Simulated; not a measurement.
Starting structure for Ru on the 1x1 (10-10) surface of wurtzite AlN (cut with top plane Al + N), one in a 2x1 cell, started at the site 'top Al #2'.

Host crystal: wurtzite AlN, with a band gap (PBE, scalar-relativistic without spin-orbit coupling).

```xyz
33
Lattice="6.2605 0.0000 0.0000 0.0000 5.0182 0.0000 0.0000 0.0000 28.5000" Properties=species:S:1:pos:R:3 pbc="T T T"
Al     1.5651     5.1306     9.9986
Al     4.6954     5.1306     9.9986
N      1.5651     1.8725     9.7801
N      4.6954     1.8725     9.7801
Al     0.0000     2.4583    10.5517
Al     3.1303     2.4583    10.5517
N      0.0000     4.3731    10.6282
N      3.1303     4.3731    10.6282
Al     0.0000     5.0106    12.4874
Al     3.1303     5.0106    12.4874
N      0.0000     1.8946    12.4474
N      3.1303     1.8946    12.4474
Al     1.5651     2.4809    13.3250
Al     4.6954     2.4809    13.3250
N      1.5651     4.3993    13.3470
N      4.6954     4.3993    13.3470
Al     1.5651     4.9900    15.1750
Al     4.6954     4.9900    15.1750
N      1.5651     1.8903    15.1530
N      4.6954     1.8903    15.1530
Al     0.0000     2.5016    16.0126
Al     3.1303     2.5016    16.0126
N      0.0000     4.4037    16.0526
N      3.1303     4.4037    16.0526
Al     0.0000     4.9673    17.9483
Al     3.1303     4.9673    17.9483
N      0.0000     1.8640    17.8718
N      3.1303     1.8640    17.8718
Al     1.5651     2.6215    18.5014
Al     4.6954     2.6215    18.5014
N      1.5651     4.3816    18.7199
N      4.6954     4.3816    18.7199
Ru     0.0000     4.9673    20.6799
```

These are PBE (plane waves to 420 eV, PAW) values and carry that method's errors.

Set-up: 33 atoms, 8.9 Å thick at the start under the adsorbate (thin: gaps and levels are the slab's own); mesh 3x4x1; 0.01 eV smearing; dipole correction on; 16 atoms held, the rest relaxed; start symmetry kept, larger cells not searched; spin-polarised, no spin-orbit, no U, no dispersion correction. Held atoms (counted from 1): 1, 2, 3, 4, 5, 6, 7, 8, 9, 10, 11, 12, 13, 14, 15, 16.

Task: Which atoms move most when this structure relaxes, how far, and what energy is gained?

Result: the energy falls by 1.91 eV. The run ends with a moment of 0.0 μB a cell. At the end it is bonded to 3 Al + 2 N. In PBE it is, or lies within 0.03 eV of, the lowest of the starts that converged. Moves over a fifth of the largest (Å, atoms counted from 1):

| atom | Δx | Δy | Δz |
|---|---|---|---|
| Ru33 | 0.00 | -0.96 | -0.54 |
| Al29 | -0.11 | -0.10 | 0.19 |
| Al30 | 0.11 | -0.10 | 0.19 |

Path of the relaxation:

```json
[
 {"step": "1", "E − E_final (eV)": "1.908"},
 {"step": "2", "E − E_final (eV)": "1.449"},
 {"step": "4", "E − E_final (eV)": "0.621"},
 {"step": "5", "E − E_final (eV)": "0.516"},
 {"step": "7", "E − E_final (eV)": "0.063"},
 {"step": "8", "E − E_final (eV)": "0.010"},
 {"step": "10", "E − E_final (eV)": "0.000"},
 {"step": "11", "E − E_final (eV)": "0.000"}
]
```
